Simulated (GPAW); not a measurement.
## Several settings converged on LiCrS2 (P3m1, 4 atoms in the cell)

```
LiCrS2
1.0
    3.48382     0.00000     0.00000
   -1.74191     3.01708     0.00000
    0.00000     0.00000     5.95347
Li Cr S
1 1 2
Direct
  0.00000   0.00000   0.50840
  0.00000   0.00000   0.00000
  0.66667   0.33333   0.77636
  0.33333   0.66667   0.22364
```
Moments meant for the start (each program seeds them in its own way; μB, in the order of the atoms Li Cr S S): 0.0 3.0 0.0 0.0.

Base method: LDA (Perdew-Wang 92), GPAW PAW datasets LDA (gpaw-data 1.0.1) (plane waves; GPAW 25.7.0).

Base settings: spinpol = true; mode = pw; ecut = 850 eV; xc = LDA; kpts = 4 4 2; mesh shift (steps) = 0 0 0; occupations.name = fermi-dirac; occupations.width = 0.02 eV; nbands = -8; convergence.density = 1e-05 e/electron.

The count of work is k-points × plane waves × bands × iterations; it is no time. 

**Shifted k-point meshes**

In this ladder: kpts_shift = 0.5 0.5 0.5.

Only quantities that move along the ladder and can be compared are tabulated.

| kpts | free energy less the last step's (meV/atom) | pressure (GPa) | largest difference of a force vector from the last step's (eV/Å) | count of work / last |
|---|---|---|---|---|
| 2 2 1 | -17.28 | -5.44 | 0.194 | 0.0073 |
| 3 3 2 | -6.84 | -5.68 | 0.014 | 0.024 |
| 4 4 2 | -3.74 | -5.60 | 0.005 | 0.040 |
| 5 5 3 | -1.51 | -5.55 | 0.001 | 0.11 |
| 6 6 3 | -0.61 | -5.53 | 0.001 | 0.14 |
| 8 8 4 | -0.08 | -5.51 | 0.000 | 0.32 |
| 9 9 5 | -0.03 | -5.51 | 0.000 | 0.59 |
| 12 12 6 | 0.00 | -5.50 | 0.000 | 1.0 |

Coarsest kpts that holds the pressure within 0.05 GPa of the last step, with all finer ones: 5 5 3, at 0.11 of the last step's count of work; the step before is off by 0.10 GPa.

Coarsest kpts that holds the forces within 0.02 eV/Å of the last step, with all finer ones: 3 3 2, at 0.024 of the last step's count of work; the step before is off by 0.19 eV/Å.

Coarsest kpts that holds the free energy within 2 meV/atom of the last step, with all finer ones: 5 5 3, at 0.11 of the last step's count of work; the step before is off by 3.7 meV/atom.

**The width of Fermi-Dirac smearing**

The mesh stays at the base's, so the ladder's end is converged at best in this setting alone.

Narrow widths need finer meshes than wide ones, so the last steps can hold mesh noise.

Only quantities that move along the ladder and can be compared are tabulated; pressure and forces are left out, as mesh noise rules them at narrow widths.

The magnetic state is not the same in all runs (site moments differ, or a search went on to a lower state), so steps between rows are not convergence errors alone.

```tsv
occupations.width	free energy less the last step's (meV/atom)	energy extrapolated to zero width less the last step's (meV/atom)	net moment (μB/atom)
1 eV	-935.49	2.74	0.000
0.5 eV	-178.18	74.09	0.378
0.2 eV	-10.09	6.10	0.707
0.1 eV	0.00	0.00	0.741
```

Widest occupations.width that holds the net moment within 0.05 μB/atom: not settled: the last two steps still differ by 0.034 μB/atom, over half the tolerance, so the ladder does not show it.

Widest occupations.width that holds the free energy within 5 meV/atom: not settled: the last two steps still differ by 10 meV/atom, over half the tolerance, so the ladder does not show it.

Widest occupations.width that holds the energy extrapolated to zero width within 2 meV/atom: not settled: the last two steps still differ by 6.1 meV/atom, over half the tolerance, so the ladder does not show it.

On the base run: the starting cell comes from a database of computed structures (which also holds hypothetical and non-ambient phases and stackings), without a prior relaxation at this level. Its lattice was rescaled by up to half a per cent. One atom was moved a little off its site on purpose. With one magnetic atom in the cell only a parallel order is possible. In the base run, with a pressure of about -5 GPa the cell is away from its equilibrium volume at this level.
